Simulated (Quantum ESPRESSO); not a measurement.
Worked example: self-consistent single point of Al2Ru (Fddd, 6 atoms in the cell) in Quantum ESPRESSO

Method: LDA (PZ), GBRV 1.5 ultrasoft (LDA) pseudopotentials (plane waves; Quantum ESPRESSO).

This input was run:

```fortran
&CONTROL
   calculation = 'scf',
   prefix = 'pwscf',
   outdir = './tmp',
   pseudo_dir = './',
   tprnfor = .true.,
   tstress = .true.,
/
&SYSTEM
   ibrav = 0,
   nat = 6,
   ntyp = 2,
   ecutwfc = 40,
   ecutrho = 320,
   occupations = 'smearing',
   smearing = 'gaussian',
   degauss = 0.0036749,
/
&ELECTRONS
   conv_thr = 1.0d-10,
   mixing_beta = 0.4,
/
ATOMIC_SPECIES
Al    26.9815  al_lda_v1.uspp.F.UPF
Ru   101.0700  ru_lda_v1.2.uspp.F.UPF
ATOMIC_POSITIONS {alat}
Al    0.19824275    0.10632712    0.37007322
Al    0.19824275    0.56611860    0.37007322
Al    0.39648550    0.22989574    0.74014644
Al    0.39648550    1.11499569    0.74014644
Ru    0.59472826    1.00866858    1.11021966
Ru    0.39648550    0.67244572    0.74014644
K_POINTS {automatic}
5 5 5  1 1 1
CELL_PARAMETERS {angstrom}
   0.00000000     3.98983500     4.39152500
   2.35247500     0.00000000     4.39152500
   2.35247500     3.98983500     0.00000000
```

The program printed (abridged):

```
     Message from routine setup:
     using ibrav=0 with symmetry is DISCOURAGED, use correct ibrav instead
     G-vector sticks info
     --------------------
     sticks:   dense  smooth     PW     G-vecs:    dense   smooth      PW
     Sum        2027    1015    333                53741    19051    3593

     bravais-lattice index     =            0
     lattice parameter (alat)  =      11.2123  a.u.
     unit-cell volume          =     556.3165 (a.u.)^3
     number of atoms/cell      =            6
     number of atomic types    =            2
     number of electrons       =        44.00
     number of Kohn-Sham states=           26
     kinetic-energy cutoff     =      40.0000  Ry
     charge density cutoff     =     320.0000  Ry
     scf convergence threshold =      1.0E-10
     mixing beta               =       0.4000
     number of iterations used =            8  plain     mixing
     Exchange-correlation= SLA  PZ   NOGX NOGC
                           (   1   1   0   0   0   0   0)

     crystal axes: (cart. coord. in units of alat)
               a(1) = (   0.000000   0.672446   0.740146 )
               a(2) = (   0.396486   0.000000   0.740146 )
               a(3) = (   0.396486   0.672446   0.000000 )

     reciprocal axes: (cart. coord. in units 2 pi/alat)
               b(1) = ( -1.261080  0.743554  0.675542 )
               b(2) = (  1.261080 -0.743554  0.675542 )
               b(3) = (  1.261080  0.743554 -0.675542 )

     ./al_lda_v1.uspp.F.UPF
     Pseudo is Ultrasoft + core correction, Zval =  3.0
     Using radial grid of  893 points,  3 beta functions with:
     Q(r) pseudized with  8 coefficients,  rinner =    0.900   0.900   0.900
                                                       0.900   0.900

     ./ru_lda_v1.2.uspp.F.UPF
     Pseudo is Ultrasoft + core correction, Zval = 16.0
     Using radial grid of  967 points,  6 beta functions with:
     Q(r) pseudized with  8 coefficients,  rinner =    1.300   1.300   1.300
                                                       1.300   1.300

     atomic species   valence    mass     pseudopotential
     Al                3.00    26.98150     Al( 1.00)
     Ru               16.00   101.07000     Ru( 1.00)

      8 Sym. Ops., with inversion, found ( 4 have fractional translation)

   Cartesian axes

     site n.     atom                  positions (alat units)
         1        Al     tau(   1) = (   0.1982427   0.1063271   0.3700732  )
         2        Al     tau(   2) = (   0.1982427   0.5661186   0.3700732  )
         3        Al     tau(   3) = (   0.3964855   0.2298957   0.7401464  )
         4        Al     tau(   4) = (   0.3964855   1.1149957   0.7401464  )
         5        Ru     tau(   5) = (   0.5947283   1.0086686   1.1102197  )
         6        Ru     tau(   6) = (   0.3964855   0.6724457   0.7401464  )

     number of k points=    63  Gaussian smearing, width (Ry)=  0.0037
                       cart. coord. in units 2pi/alat
        k(    1) = (   0.1261080   0.0743554   0.0675542), wk =   0.0320000
        k(    2) = (   0.3783240   0.2230663  -0.0675542), wk =   0.0320000
        k(    3) = (  -0.6305401  -0.3717772   0.4728794), wk =   0.0320000
   [... 60 lines left out ...]

     Dense  grid:    53741 G-vectors     FFT dimensions: (  64,  60,  60)

     Smooth grid:    19051 G-vectors     FFT dimensions: (  48,  40,  36)

     Initial potential from superposition of free atoms

     starting charge      41.9912, renormalised to      44.0000

     negative rho (up, down):  1.419E-01 0.000E+00

     Self-consistent Calculation

     iteration #  1     ecut=    40.00 Ry     beta= 0.40
     Davidson diagonalization with overlap
     ethr =  1.00E-02,  avg # of iterations =  2.7

     negative rho (up, down):  1.429E-01 0.000E+00

     total energy              =    -414.13287326 Ry
     estimated scf accuracy    <       4.52090542 Ry

     iteration #  2     ecut=    40.00 Ry     beta= 0.40
     Davidson diagonalization with overlap
     ethr =  1.00E-02,  avg # of iterations =  2.3

     negative rho (up, down):  1.412E-01 0.000E+00

     total energy              =    -415.24004279 Ry
     estimated scf accuracy    <       3.95965318 Ry

     iteration #  3     ecut=    40.00 Ry     beta= 0.40
     Davidson diagonalization with overlap
     ethr =  9.00E-03,  avg # of iterations =  2.0

     negative rho (up, down):  1.401E-01 0.000E+00

     total energy              =    -415.73871406 Ry
     estimated scf accuracy    <       0.05227042 Ry

   [... 12 blocks of this kind left out ...]

     iteration # 16     ecut=    40.00 Ry     beta= 0.40
     Davidson diagonalization with overlap
     ethr =  4.77E-13,  avg # of iterations =  1.6

     negative rho (up, down):  1.406E-01 0.000E+00

     total energy              =    -415.76264439 Ry
     estimated scf accuracy    <          4.0E-10 Ry

     iteration # 17     ecut=    40.00 Ry     beta= 0.40
     Davidson diagonalization with overlap
     ethr =  4.77E-13,  avg # of iterations =  2.0

     negative rho (up, down):  1.406E-01 0.000E+00

     End of self-consistent calculation

          k = 0.1261 0.0744 0.0676 (  2379 PWs)   bands (ev):

   -58.4724 -58.4600 -28.6638 -28.5868 -28.5721 -28.5325 -28.5211 -28.5118
     3.0065   7.7135   8.9130   9.3514   9.5679  10.4874  10.5418  10.6939
    10.8666  11.0618  11.8690  12.6461  12.7473  13.4472  15.5209  15.7048
    16.2288  16.4694

          k = 0.3783 0.2231-0.0676 (  2381 PWs)   bands (ev):

   -58.4712 -58.4611 -28.6594 -28.6019 -28.5632 -28.5280 -28.5241 -28.5141
     3.7647   7.7166   7.9001   8.6415   9.7796  10.3526  10.3997  10.8221
    11.1091  11.5293  11.9757  12.1744  12.4116  12.7064  14.5690  15.2653
    15.4770  16.0745

   [... 61 blocks of this kind left out ...]

     the Fermi energy is    13.8383 ev

!    total energy              =    -415.76264439 Ry
     estimated scf accuracy    <          9.5E-11 Ry
     smearing contrib. (-TS)   =      -0.00000000 Ry
     internal energy E=F+TS    =    -415.76264439 Ry

     The total energy is F=E-TS. E is the sum of the following terms:
     one-electron contribution =    -179.23918043 Ry
     hartree contribution      =     111.01137420 Ry
     xc contribution           =     -68.98176832 Ry
     ewald contribution        =    -278.55306983 Ry

     convergence has been achieved in  17 iterations

     negative rho (up, down):  1.406E-01 0.000E+00

     Forces acting on atoms (cartesian axes, Ry/au):

     atom    1 type  1   force =     0.00000000   -0.00168273    0.00000000
     atom    2 type  1   force =     0.00000000    0.00168273    0.00000000
     atom    3 type  1   force =     0.00000000    0.00168273   -0.00000000
     atom    4 type  1   force =     0.00000000   -0.00168273    0.00000000
     atom    5 type  2   force =    -0.00000000    0.00000000   -0.00000000
     atom    6 type  2   force =     0.00000000    0.00000000    0.00000000

     Total force =     0.003365     Total SCF correction =     0.000001

     negative rho (up, down):  1.406E-01 0.000E+00
          total   stress  (Ry/bohr**3)                   (kbar)     P=      -46.75
  -0.00032912   0.00000000   0.00000000          -48.42        0.00        0.00
   0.00000000  -0.00027283  -0.00000000            0.00      -40.13       -0.00
  -0.00000000   0.00000000  -0.00035136           -0.00        0.00      -51.69

   JOB DONE.
```

The run converged in 17 iterations.

The starting cell comes from a database of computed structures (which also holds hypothetical and non-ambient phases and stackings), without a prior relaxation at this level. With a pressure of about -5 GPa the cell is away from its equilibrium volume at this level.

Cost on one core of a shared machine: roughly 3 min.
